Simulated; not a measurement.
Step 4 of the relaxation of H interstitial started on O in beta Ga2O3, charge +1: positions (Å) and forces (eV/Å). Level of theory: PBE, PAW (plane waves to 420 eV). 2×2×2 shifted k-points, no spin polarisation. The relaxation began from host sites, with small random moves. Other starts of this defect can end lower.

```
121
Lattice="12.4550 0.0000 0.0019 0.0000 9.2503 0.0000 -2.7845 0.0000 11.4200" Properties=species:S:1:pos:R:3:forces:R:3 pbc="T T T"
Ga     0.0209     0.0016     4.5259    0.0186   -0.0074    0.0155
Ga     1.5012     1.6028     1.8790    0.0344    0.0930    0.0548
Ga     3.3262    -0.0055     3.9141   -0.0224    0.0512   -0.1011
Ga     4.8738     1.5621     1.1972    0.0588   -0.0439   -0.2146
Ga     6.2577     1.5427     4.5385   -0.0046   -0.0452   -0.0233
Ga     7.7833     0.0011     1.8027    0.0338    0.0019   -0.0118
Ga     9.5363     1.5452     3.9212   -0.0068    0.0215    0.0112
Ga    11.0264     0.0012     1.1632    0.0917   -0.0279    0.0148
O     -0.9662     1.5432     4.2280    0.0008    0.0243    0.0080
O      1.9004     0.0041     0.4922   -0.0189   -0.0610    0.2858
O      1.3759     0.0061     3.1663   -0.0077   -0.0789   -0.0017
O      3.4552     1.5187     2.4492   -0.1350   -0.0404    0.1288
O      2.9507     1.5352     5.0734    0.0103    0.0008   -0.0178
O      5.8459     0.0033     1.4748    0.0279    0.0191    0.0228
O      5.2557    -0.0005     4.2281    0.0371    0.0026    0.0432
O      8.1337     1.5423     0.6283   -0.0330    0.0088   -0.0074
O      7.6211     1.5454     3.2238   -0.0092    0.0050    0.0156
O      9.7013     0.0006     2.4972   -0.0423   -0.0050   -0.0243
O      9.1899    -0.0004     5.0836   -0.0044    0.0069   -0.0218
O     12.0695     1.5256     1.4366   -0.0103    0.0173    0.0061
Ga    -1.4719    -0.0084    10.0439    0.0521   -0.0145   -0.0340
Ga     0.1518     1.5451     7.4868    0.0059   -0.0466    0.0209
Ga     1.9404     0.0034     9.5893   -0.0516   -0.0228    0.1966
Ga     3.4311     1.5406     6.8759   -0.0187   -0.0174    0.0338
Ga     4.8477     1.5465    10.2585    0.0305    0.0109   -0.0055
Ga     6.3642    -0.0017     7.5005    0.0183   -0.0041   -0.0161
Ga     8.0950     1.5465     9.6216    0.0407    0.0059   -0.0039
Ga     9.6474     0.0012     6.8765   -0.0029   -0.0050   -0.0158
O     -2.4090     1.5543     9.9528   -0.0168   -0.0005   -0.0037
O      0.5140    -0.0009     6.3163   -0.0045    0.0240   -0.0449
O     -0.0098     0.0019     8.8972   -0.0116   -0.0121   -0.0487
O      2.0687     1.5369     8.2056    0.0033    0.0081   -0.0296
O      1.5299     1.5096    10.8260    0.0711    0.0136    0.0217
O      4.4228    -0.0028     7.1667   -0.0037    0.0041    0.0062
O      3.8585    -0.0003     9.9650   -0.0323    0.0052   -0.0189
O      6.7163     1.5409     6.3347    0.0031   -0.0007    0.0145
O      6.1987     1.5426     8.9282   -0.0150   -0.0091    0.0252
O      8.2890     0.0000     8.2002    0.0231   -0.0120   -0.0129
O      7.7829    -0.0057    10.7900   -0.0308    0.0061   -0.0079
O     10.6604     1.5367     7.1860   -0.0246    0.0098   -0.0111
Ga     0.0108     3.0881     4.5578   -0.0478   -0.0059    0.0253
Ga     1.5460     4.6184     1.7949    0.0055    0.0174   -0.0862
Ga     3.3125     3.0913     3.9399    0.0448    0.0109   -0.0079
Ga     4.8247     4.6265     1.1777    0.0092    0.0223   -0.0217
Ga     6.2503     4.6242     4.5326    0.0336   -0.0104   -0.0122
Ga     7.7927     3.0904     1.7939    0.0446   -0.0113    0.0029
Ga     9.5351     4.6227     3.9263    0.0000    0.0226    0.0147
Ga    11.0622     3.0834     1.1711   -0.0197    0.0042   -0.0203
O     -0.9768     4.6251     4.2481   -0.0026   -0.0100    0.0104
O      1.8784     3.0660     0.6405    0.0012    0.0223   -0.0097
O      1.3863     3.0912     3.2468   -0.0111   -0.0329   -0.0241
O      3.4570     4.6208     2.4897    0.0103    0.0195    0.0704
O      2.9555     4.6275     5.0980    0.0029   -0.0034   -0.0408
O      5.8491     3.1015     1.4638   -0.0302    0.0055    0.0263
O      5.2511     3.0792     4.2299   -0.0364    0.0200   -0.0015
O      8.1350     4.6289     0.6219   -0.0162   -0.0088    0.0069
O      7.6270     4.6253     3.2264   -0.0348   -0.0010    0.0152
O      9.7086     3.0809     2.4944   -0.0067   -0.0050   -0.0149
O      9.1971     3.0816     5.0976    0.0004   -0.0003   -0.0197
O     12.0631     4.6251     1.4715   -0.0141    0.0049    0.0231
Ga    -1.3733     3.0738    10.2598   -0.0821    0.0600    0.0134
Ga     0.1486     4.6245     7.5200   -0.0431    0.0221    0.0572
Ga     1.8946     3.0764     9.6475   -0.0341    0.0357    0.0054
Ga     3.4201     4.6241     6.8998    0.0004    0.0131    0.0314
Ga     4.8383     4.6276    10.2533   -0.0019    0.0073    0.0035
Ga     6.3640     3.0855     7.5006    0.0102    0.0105    0.0002
Ga     8.1224     4.6184     9.6298    0.0227    0.0157   -0.0076
Ga     9.6589     3.0858     6.8977    0.0135   -0.0163    0.0201
O     -2.3825     4.6131     9.9801    0.0031   -0.0777   -0.0352
O      0.5037     3.0887     6.3441    0.0117   -0.0130   -0.0063
O     -0.0175     3.0729     8.9466    0.0638   -0.0138   -0.0251
O      2.0576     4.6258     8.2173   -0.0011   -0.0091   -0.0120
O      1.5299     4.6293    10.8120    0.0367   -0.0306    0.0025
O      4.4190     3.0819     7.1777    0.0101   -0.0011   -0.0084
O      3.8324     3.0817     9.9759   -0.0025   -0.0026   -0.0050
O      6.7149     4.6233     6.3302   -0.0072    0.0025   -0.0053
O      6.2003     4.6224     8.9350   -0.0152    0.0134   -0.0099
O      8.2829     3.0846     8.2012    0.0090    0.0095   -0.0137
O      7.7818     3.0794    10.8020   -0.0210    0.0100    0.0310
O     10.6611     4.6279     7.2003   -0.0049   -0.0148   -0.0306
Ga     0.0093     6.1616     4.5584   -0.0165    0.0081    0.0201
Ga     1.4996     7.6195     1.8720    0.0176    0.1348    0.1092
Ga     3.3185     6.1599     3.9289    0.0158   -0.0346    0.0508
Ga     4.8801     7.6982     1.1815   -0.0433   -0.0258    0.0346
Ga     6.2571     7.7081     4.5385    0.0195    0.0257   -0.0234
Ga     7.7917     6.1647     1.7964    0.0118    0.0007   -0.0071
Ga     9.5369     7.7068     3.9212   -0.0016   -0.0323   -0.0081
Ga    11.0578     6.1666     1.1704    0.0379    0.0060   -0.0007
O     -0.9652     7.7079     4.2337   -0.0044   -0.0099   -0.0030
O      1.8777     6.1763     0.6344    0.0008   -0.1385   -0.0518
O      1.3846     6.1537     3.2438   -0.0199    0.0119    0.0106
O      3.4484     7.7259     2.4558    0.0144    0.0431   -0.0580
O      2.9495     7.7124     5.0730    0.0113   -0.0320    0.0073
O      5.8416     6.1548     1.4726    0.0099   -0.0101    0.0052
O      5.2535     6.1693     4.2330   -0.0542   -0.0061   -0.0018
O      8.1254     7.7099     0.6264   -0.0016   -0.0007    0.0198
O      7.6206     7.7050     3.2228   -0.0059    0.0080    0.0220
O      9.7086     6.1723     2.4944   -0.0185   -0.0005   -0.0100
O      9.1974     6.1692     5.0938   -0.0028   -0.0064   -0.0137
O     12.0703     7.7253     1.4425   -0.0599   -0.0533   -0.0104
Ga    -1.3792     6.1437    10.2486   -0.0231    0.1608    0.1226
Ga     0.1500     7.7070     7.4810    0.0268    0.0241    0.0728
Ga     1.8942     6.1737     9.6434   -0.0505    0.0265    0.0165
Ga     3.4293     7.7048     6.8770   -0.0114    0.0219    0.0061
Ga     4.8550     7.7063    10.2534   -0.0173   -0.0231    0.0087
Ga     6.3659     6.1624     7.4985    0.0102   -0.0224    0.0164
Ga     8.1055     7.6936     9.6215   -0.0392    0.0013   -0.0178
Ga     9.6549     6.1663     6.8923    0.0484    0.0285    0.0464
O     -2.4092     7.6789     9.9646    0.0308   -0.0158   -0.0262
O      0.5058     6.1618     6.3441   -0.0032    0.0066   -0.0122
O     -0.0172     6.1805     8.9479    0.0717   -0.0343   -0.0792
O      2.0694     7.7123     8.2063   -0.0327    0.0006   -0.0063
O      1.5165     7.7496    10.8281    0.0840   -0.0190   -0.0869
O      4.4201     6.1660     7.1806    0.0071   -0.0112   -0.0107
O      3.8295     6.1740     9.9800    0.0223   -0.0049   -0.0084
O      6.7204     7.7063     6.3344   -0.0036    0.0110   -0.0009
O      6.2030     7.7028     8.9259    0.0060    0.0121    0.0260
O      8.2859     6.1609     8.2008   -0.0154   -0.0125   -0.0007
O      7.7832     6.1614    10.8019   -0.0249   -0.0111   -0.0023
O     10.6573     7.7145     7.1963   -0.0406   -0.0062   -0.0426
H      2.8751    -0.0160     0.4618    0.0894    0.0129   -0.3035
```

The cell's energy here lies 0.037 eV above the relaxed end, reached after 7 steps.
